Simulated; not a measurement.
**ZnCu: response to strain**

The reference is ZnCu in the CsCl type structure (space group Pm-3m, No. 221; a = 2.9642 Å; relaxed with 0.1 eV smearing). Axes: x, y, z lie along the cube axes.

Strains are applied to the cell and any free atomic positions relax; under biaxial strain the out-of-plane vector relaxes too.

The values are results of PBE (plane waves to 420 eV, PAW, no spin-orbit coupling), not measurements.

```tsv
biaxial strain, plane normal [111], relaxed out of plane (%)	out-of-plane strain (%)
0	0.00
0.42	-0.20
0.83	-0.38
1.25	-0.57
1.67	-0.75
2.08	?
2.5	-1.08
```

Q: Fit ε⊥ = −νε + γε² (strains in %) to the rows shown and predict the withheld row.

A: Least squares on the printed values gives ν = 0.48 (the biaxial Poisson response) and γ = 0.019 (largest residual 0.00 %); this predicts -0.92 %, and the run gives -0.91 %, in agreement.

No phonon test of stability was made. All final runs are without spin polarisation.

The program is an electronic-structure code.
